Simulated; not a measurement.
# Worked example: self-consistent single point of the (001) slab of NiO (cut from a parent of space group no. 225; 8 atoms in the cell) in the unnamed code

Computed with PBEsol, default PAW files made with PBE (plane waves; the unnamed code).

The input file:

Unnamed-code input:
```yaml
# NiO
crystal:
  lattice:
    - [2.94092800, 0.00000000, 0.00000000]
    - [-2.94092800, 2.94092800, 0.00000000]
    - [0.00000000, 0.00000000, 20.23861000]
  atoms:
    - { symbol: Ni, position: [0.00000000, 0.00000000, 0.44862300], spin: 2.0 }
    - { symbol: Ni, position: [0.00000000, 0.50000000, 0.34587400], spin: 2.0 }
    - { symbol: Ni, position: [0.00000000, 0.00000000, 0.65412600], spin: 2.0 }
    - { symbol: Ni, position: [0.00000000, 0.50000000, 0.55137700], spin: 2.0 }
    - { symbol: O, position: [0.00000000, 0.50000000, 0.44862300] }
    - { symbol: O, position: [0.00000000, 0.00000000, 0.34587400] }
    - { symbol: O, position: [0.00000000, 0.50000000, 0.65412600] }
    - { symbol: O, position: [0.00000000, 0.00000000, 0.55137700] }
basis:
  ecutwfc: 420.0
kpoints:
  mp_grid: { grid: [9, 9, 1] }
hamiltonian:
  xc: pbesol
  pseudopotentials: { kind: paw }
magnetization:
  spin_polarized: true
scf:
  occupations: { method: fermi_dirac, width: 0.01 }
output:
  forces: true
  eigenvalues: true
  stress: true
```

Output (repeated stretches shortened):

```
WARN dft: RAYON_NUM_THREADS=1 ignored (pool sized by the plan → 1); use --threads N
Pseudopotentials: kind: paw
Pseudopotential: Ni, paw, valence charge 18
Pseudopotential: O, paw, valence charge 6
Crystal: 8 atoms, lattice volume = 175.045 Å³
Basis set: ecut = 420 eV, 3351 PW (Γ), exchange–correlation on 40×60×288 points (8 copies of the dense FFT grid, shifted against one another)
Bands: 63, of which v1, the nominal top of the filled ones, is band 48 counted from 1 (47 counted from 0)
Symmetry: 16 space group operations
Space group: P4/nmm (ITA 129), of the structure as read, at distance tolerance 5.6e-5 Å
Magnetic group: BNS 129.411 (UNI 1071), of the structure as read, at distance tolerance 5.6e-5 Å
k-points: 15 of 81
PAW frozen core: Ni, regenerated for the run's functional, and the local potential with it
PAW frozen core: O, regenerated for the run's functional, and the local potential with it
Initial density: superposition of atomic densities (neutral atoms: chi_scale 0, normalization atom)
Starting moments: Σ|m| = 8 μB on 4 of 8 sites
Initial wavefunctions: pseudopotential atomic-orbital guess
Eigensolver: davidson
Functional: x = pbesol(κ = 0.804, μ = 0.12345679012345678), c = pbesol(β = 0.046)
SCF iter   1: F=—  HF=-25456.128121 eV  |F-HF|=—  |Δ(HF+E_count)|=         —  Δρ=5.96e-2 (↑5.13e-2 ↓5.96e-2)  dr2=1.42e1  dr2_m=1.25e0  M=8.000 μB ∫|m|=8.028 μB  β_m=0.30  ethr=3.10e-3  ⟨swp⟩=7.3  Hψ=8004  notcnv=0  defer=11
Mixer restart at iter 1: flushing history
all-band conjugate gradients solve this SCF's bands
preconditioner: auto → LDOS
spin=Collinear: LDOS preconditioning applied to the charge; magnetization (m = ρ↑ − ρ↓) channel mixes plain (no charge-response kernel on spin).
SCF iter   2: F=—  HF=-25455.140725 eV  |F-HF|=—  |Δ(HF+E_count)|=   9.87e-1  Δρ=3.81e-2 (↑3.15e-2 ↓3.81e-2)  dr2=3.93e0  dr2_m=7.88e-1  M=7.697 μB ∫|m|=7.721 μB  β_m=0.45  ethr=3.10e-3  ⟨swp⟩=2.6  Hψ=3398  notcnv=0  defer=224
SCF iter   3: F=—  HF=-25455.874954 eV  |F-HF|=—  |Δ(HF+E_count)|=   7.34e-1  Δρ=2.65e-2 (↑2.52e-2 ↓2.65e-2)  dr2=8.17e-1  dr2_m=9.32e-1  M=6.663 μB ∫|m|=6.698 μB  β_m=0.72  ethr=3.10e-3  ⟨swp⟩=2.4  Hψ=2437  notcnv=0  defer=230
SCF iter   4: F=—  HF=-25456.139010 eV  |F-HF|=—  |Δ(HF+E_count)|=   2.64e-1  Δρ=1.61e-2 (↑1.61e-2 ↓8.55e-3)  dr2=2.63e-1  dr2_m=2.07e-1  M=6.501 μB ∫|m|=6.544 μB  β_m=0.86  ethr=8.51e-4  ⟨swp⟩=2.6  Hψ=2892  notcnv=0  defer=225
SCF iter   5: F=—  HF=-25456.147136 eV  |F-HF|=—  |Δ(HF+E_count)|=         —  Δρ=7.41e-3 (↑3.66e-3 ↓7.41e-3)  dr2=2.72e-2  dr2_m=4.29e-2  M=5.988 μB ∫|m|=6.040 μB  β_m=0.86  ethr=2.74e-4  ⟨swp⟩=2.8  Hψ=3021  notcnv=0  defer=225
SCF iter   6: F=—  HF=-25456.140090 eV  |F-HF|=—  |Δ(HF+E_count)|=   7.05e-3  Δρ=2.70e-3 (↑2.70e-3 ↓2.56e-3)  dr2=1.72e-2  dr2_m=6.83e-3  M=5.935 μB ∫|m|=5.985 μB  β_m=0.93  ethr=2.83e-5  ⟨swp⟩=3.3  Hψ=3850  notcnv=0  defer=224
SCF iter   7: F=—  HF=-25456.140232 eV  |F-HF|=—  |Δ(HF+E_count)|=   1.42e-4  Δρ=2.44e-3 (↑4.78e-4 ↓2.44e-3)  dr2=6.46e-3  dr2_m=2.50e-3  M=5.915 μB ∫|m|=5.963 μB  β_m=0.80  ethr=1.79e-5  ⟨swp⟩=3.0  Hψ=3654  notcnv=0  defer=227
   [... 3 lines left out ...]
SCF iter  11: F=—  HF=-25456.138452 eV  |F-HF|=—  |Δ(HF+E_count)|=   9.10e-5  Δρ=1.02e-4 (↑1.02e-4 ↓5.10e-5)  dr2=1.34e-5  dr2_m=8.20e-6  M=5.807 μB ∫|m|=5.852 μB  β_m=0.81  ethr=9.14e-8  ⟨swp⟩=2.8  Hψ=3209  notcnv=0  defer=227
SCF iter  12: F=—  HF=-25456.138456 eV  |F-HF|=—  |Δ(HF+E_count)|=   4.09e-6  Δρ=4.78e-5 (↑3.45e-5 ↓4.78e-5)  dr2=2.48e-6  dr2_m=2.60e-6  M=5.803 μB ∫|m|=5.847 μB  β_m=0.89  ethr=1.40e-8  ⟨swp⟩=2.9  Hψ=3085  notcnv=0  defer=227
SCF iter  13: F=—  HF=-25456.138456 eV  |F-HF|=—  |Δ(HF+E_count)|=   1.50e-7  Δρ=3.68e-5 (↑1.32e-5 ↓3.68e-5)  dr2=1.25e-6  dr2_m=8.58e-7  M=5.806 μB ∫|m|=5.851 μB  β_m=0.77  ethr=2.59e-9  ⟨swp⟩=2.6  Hψ=3031  notcnv=0  defer=227
SCF iter  14: F=—  HF=-25456.138456 eV  |F-HF|=—  |Δ(HF+E_count)|=   6.76e-8  Δρ=1.24e-5 (↑7.31e-6 ↓1.24e-5)  dr2=7.12e-8  dr2_m=1.40e-7  M=5.808 μB ∫|m|=5.852 μB  β_m=0.69  ethr=1.30e-9  ⟨swp⟩=2.0  Hψ=3046  notcnv=0  defer=227
SCF iter  15: F=—  HF=-25456.138456 eV  |F-HF|=—  |Δ(HF+E_count)|=   6.81e-9  Δρ=7.30e-6 (↑2.73e-6 ↓7.30e-6)  dr2=2.12e-7  dr2_m=1.53e-8  M=5.807 μB ∫|m|=5.852 μB  β_m=0.85  ethr=7.42e-11  ⟨swp⟩=3.0  Hψ=3501  notcnv=0  defer=227
SCF iter  16: F=-25456.138456 eV  HF=-25456.138456 eV  |F-HF|=2.96e-8  |Δ(HF+E_count)|=   2.20e-9  Δρ=2.87e-6 (↑1.27e-6 ↓2.87e-6)  dr2=3.36e-8  dr2_m=3.13e-9  M=5.807 μB ∫|m|=5.852 μB  ethr=7.42e-11  ⟨swp⟩=12.4  Hψ=8909  notcnv=0
SCF 1 converged in 16 iterations: F = -25456.138456 eV  dr2 = 3.36e-8
WARN: an SCF from antiferromagnetic starting moments (-2.00, -2.00, 2.00, 2.00, 0.00, 0.00, 0.00, 0.00 Bohr magnetons, atom by atom) was not made, by what the …
SCF converged after 16 iterations
Magnetization: 5.8070 μB (50.9035 up, 45.0965 down)
Absolute magnetization: 5.8511 μB (∫|ρ↑−ρ↓|, with the PAW one-centre terms)
Spin contamination: 0.0341 ħ² per cell (⟨S²⟩ above its minimum at these occupations)
Per-site moments (μB) at R_I (Å): [(1.168187526830232, 0.857792487292125), (1.1651327191434875, 0.857792487292125), (1.1651327191434893, 0.8577924872921254), (1.168187526830232, 0.8577924872921254), (0.25638013244574304, 0.857792487292125), [...]
Free energy (F): -25456.138456 eV
Harris-Foulkes:  -25456.138456 eV  (|F-HF|=2.96e-8)
Internal energy: -25456.134987 eV  (E = F + TS)
E sigma→0 (E₀):  -25456.136721 eV
Entropy (-TS):   -0.003469 eV (-0.434 meV/atom)
Fermi energy:    3.262072 eV
--- Per-component energies (eV) ---
  E_band       = -2350.277512
  E_kinetic    = 1802.363342
  E_local      = -132605.303865  (includes V_loc(G=0)·N_el)
  E_nonlocal   = 2775.471910
  E_hartree    = 64367.838521
  E_xc         = -615.572069
  E_vxc        = -793.189920  (∫ρ·V_xc dr)
  E_paw        = -7006.252775  (= ΣΔE_a)
  E_vpaw       = -2265.277723  (= ΣTr[D̂ρ^β])
  E_aug_tail   = 0.011794  (compensation charges beyond the density's cutoff)
  E_ewald      = 45824.377848
  E_core_change = 0.930307  (= ΣΔE_core)
  E_smearing   = -0.003469  (= −TS)
  E_closure    = -0.000000  (closes the sum)
  Σ components = -25456.138456   (vs F -25456.138456, Δ=0.00e0)
--- Forces (eV/Å), atoms counted from 1 ---
  atom   1  Ni     0.00000000    -0.00000000    -0.46540520
  atom   2  Ni     0.00000000     0.00000000     0.06366136
  atom   3  Ni     0.00000000     0.00000000    -0.06366136
  atom   4  Ni     0.00000000    -0.00000000     0.46540520
  atom   5  O      0.00000000     0.00000000     0.07085078
  atom   6  O      0.00000000     0.00000000     0.35297253
  atom   7  O      0.00000000     0.00000000    -0.35297253
  atom   8  O      0.00000000     0.00000000    -0.07085078
  max |Σ_I F_I| component: 1.39e-17 eV/Å
--- Stress (GPa, compression-positive) ---
       -7.271677       0.000000       0.000000
        0.000000      -7.271677       0.000000
        0.000000       0.000000      -1.626494
  P = ⅓ Tr σ = -5.3899 GPa (-53.899 kbar)
  The stress holds the Pulay correction. Without it, at fixed plane waves, as pw.x and ABINIT print it: P = -5.7065 GPa
--- Band table (eV; the first three rows and the last of 30) ---
  k-point 0 ↑: bands = ["-100.4693", "-100.4673", "-100.3308", "-100.3308", "-61.0219", "-61.0066", "-61.0042", "-61.0042", "-60.9978", "-60.9978", "-60.9323", "-60.9323", "-60.9323", "-60.9323", "-60.7419", "-60.7419", "-16.9766", "-16.3495", [...]
  k-point 1 ↑: bands = ["-100.4691", "-100.4672", "-100.3307", "-100.3307", "-61.0216", "-61.0089", "-61.0042", "-61.0038", "-60.9998", "-60.9978", "-60.9343", "-60.9343", "-60.9321", "-60.9321", "-60.7417", "-60.7417", "-16.8856", "-16.2771", [...]
  k-point 2 ↑: bands = ["-100.4686", "-100.4671", "-100.3304", "-100.3304", "-61.0210", "-61.0139", "-61.0049", "-61.0045", "-61.0027", "-60.9978", "-60.9392", "-60.9392", "-60.9316", "-60.9316", "-60.7414", "-60.7414", "-16.6350", "-16.0894", [...]
  k-point 14 ↓: bands = ["-98.9890", "-98.9889", "-98.8748", "-98.8748", "-59.6116", "-59.6115", "-59.6022", "-59.6019", "-59.5101", "-59.5096", "-59.5036", "-59.5036", "-59.5032", "-59.5032", "-59.3658", "-59.3658", "-15.2543", "-15.2240", [...]
```

The run converged in 16 iterations.

The starting cell has typed, rounded lattice constants, without a prior relaxation at this level. The slab is cut from that crystal, and its faces are unrelaxed. Its lattice was rescaled by up to half a per cent. All nickel moments were started parallel, and the run ended as a ferromagnetic metal. Real NiO is an antiferromagnetic insulator, so the energy, moments, forces and bands here belong to a state that isn't its ground state. No Hubbard U was used, and other magnetic orders were not searched systematically. The program warned that, by what it read of turns of the moments, another magnetic order lies lower.

These are the values that this program gave, and no reference: magnetic slabs can end in a higher state.
